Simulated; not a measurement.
# CrAuO2 (space group R-3m, No. 166; ferromagnetic; a cell from a computed database, its experimental status unchecked)

```cif
data_Au3Cr3O6
_chemical_formula_sum 'Cr3 Au3 O6'
_space_group_name_H-M_alt 'R-3m :H'
_space_group_IT_number 166
_space_group_name_Hall '-R 3 2"'
_cell_length_a 3.01924
_cell_length_b 3.01924
_cell_length_c 18.17885
_cell_angle_alpha 90.000
_cell_angle_beta 90.000
_cell_angle_gamma 120.000
loop_
_atom_site_label
_atom_site_type_symbol
_atom_site_symmetry_multiplicity
_atom_site_Wyckoff_symbol
_atom_site_fract_x
_atom_site_fract_y
_atom_site_fract_z
_atom_site_occupancy
Cr1 Cr 3 b 0.00000 0.00000 0.50000 1
Au1 Au 3 a 0.00000 0.00000 0.00000 1
O1 O 6 c 0.00000 0.00000 0.11308 1
```
(The calculation used a cell of 4 atoms; values per cell refer to that cell.)

All numbers come from PBEsol+U (U_eff on d states: Cr 3.70 eV), no spin-orbit coupling. Settings: 13×13×13 k-points, 0.05 eV Fermi–Dirac smearing.

```yaml
volume_per_atom: 11.96 Å³
density: 9.75 g/cm³
band_gap: 0.97 eV, indirect, L → F–Γ (25 % along)
Electron mass (principal values): 0.54, 0.67, 1.1 mₑ
magnetic_state: ferromagnetic
total_energy: -4368.971 eV/atom (σ→0; compares only within this code and set-up)
```

The magnetic state is the one reached from the starting moments; the real material's order can differ, and small cells can't hold many antiferromagnetic ones. With Au present, leaving out spin-orbit coupling can change the band edges. Effective masses come from finite differences of ±0.01 Å⁻¹. Whether these cells are dynamically stable was not tested. A gap here joins edges of opposite spin (a spin-flip gap). The U values are a database's picks, fitted on other projectors than the ortho-atomic ones used here.
